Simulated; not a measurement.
**A computed series for MgF2: point defects**

Consider a 12-atom supercell of MgF₂ in the rutile structure (space group P4_2/mnm, No. 136; a = 4.698 Å, c = 3.093 Å) at its relaxed geometry.

One neutral defect a cell, atoms relaxed at fixed cell.

The values are results of PBE (PAW; 420 eV plane waves; no spin-orbit coupling), not measurements.

```json
[
 {"change": "perfect supercell", "largest displacement of a host atom from its site in the perfect cell": "–", "pressure": "0.0 GPa"},
 {"change": "Li interstitial (started 1.78 Å from the nearest host atom)", "largest displacement of a host atom from its site in the perfect cell": "0.30 Å", "pressure": "___"},
 {"change": "Mg vacancy", "largest displacement of a host atom from its site in the perfect cell": "___", "pressure": "2.2 GPa"},
 {"change": "Ba on a Mg site", "largest displacement of a host atom from its site in the perfect cell": "0.68 Å", "pressure": "20.4 GPa"},
 {"change": "F vacancy, symmetric start", "largest displacement of a host atom from its site in the perfect cell": "0.02 Å", "pressure": "0.6 GPa"},
 {"change": "Ca on a Mg site", "largest displacement of a host atom from its site in the perfect cell": "0.22 Å", "pressure": "9.8 GPa"}
]
```

What belongs in the blanks?


- Li interstitial (started 1.78 Å from the nearest host atom), pressure: 9.6 GPa
- Mg vacancy, largest displacement of a host atom from its site in the perfect cell: 0.53 Å

Pure MgF₂ is a closed-shell non-magnet; for the vacancies, other spin arrangements were not ruled out. In so small a cell the defect repeats every few ångströms: this is an ordered compound, not a dilute defect. The mesh was chosen for an insulator and is coarse for the gapless case. Defects with a symmetric start kept the site's symmetry and may sit on a saddle; the others started slightly shaken. Starting moments died away for Ba and Ca on a Mg site, as expected for closed-shell ions of the same charge as Mg. For the Li interstitial they died away wholly or in part, and another magnetic solution may exist.
